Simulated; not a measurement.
# Ba: energy against strain

Ba (bcc, Im-3m, 63.409 Å³/atom and stress up to 0.01 GPa in the relaxed cell) under an equal strain ε in the (001) plane with the normal axis free, as in a coherent film. PBE in a plane-wave DFT program (PAW, default set), 420 eV, 19×19×19 Γ-centred mesh, Fermi-Dirac smearing 0.10 eV.

Here s stands for strain and y for E less E0.

| strain (%) | E less E0 (meV/atom) |
|---|---|
| -1.50 | 0.78 |
| -1.00 | 0.32 |
| -0.50 | 0.06 |
| 0.00 | 0.00 |
| 0.50 | 0.15 |
| 1.00 | 0.52 |
| 1.50 | 1.10 |
| 3.00 | ? |

Fit y of the 7 rows that show it with a parabola. Least squares gives y = 0.001 + 0.1036·s + 0.4176·s². Residuals (row less fit): -0.005, 0.005, 0.006, -0.001, -0.007, -0.002, 0.004; standard error 0.006 (degrees of freedom: 4). The quadratic coefficient over the volume, 0.4176 meV × 10⁴ × 0.1602 / 63.409 Å³, is the biaxial elastic modulus of this plane = about 11 GPa.

**Question.** Predict the withheld y at s = 3.00 from the fit, and compare with the calculation.

**Answer.** y = 0.001 + 0.1036 × 3.0 + 0.4176 × 3.0² = 4.070 meV/atom. The calculation gives 4.17 meV/atom, 0.100 meV/atom above the prediction (2.4 % of the range of y in the table). The row lies outside the fitted rows, so this is an extrapolation. From the scatter of the fitted rows alone, a prediction at this place has a standard error of 0.025 meV/atom, so the miss is 4.0 times that.

A polynomial of degree 3 through the 12 other runs of the series gives 4.19 there, so most of the miss is curvature that the fit leaves out. In a metal these values are sensitive to mesh and smearing; energies are taken to zero smearing, stresses follow the free energy. Rows are the converged runs of the series near zero and its far end; series whose fitted rows scatter by over a few per cent of the range, as at a crossing or softening among them, aren't shown in this form, nor equations of state whose B0' disagrees with the runs' pressures. Most that stay on the fit to the last digits aren't either.
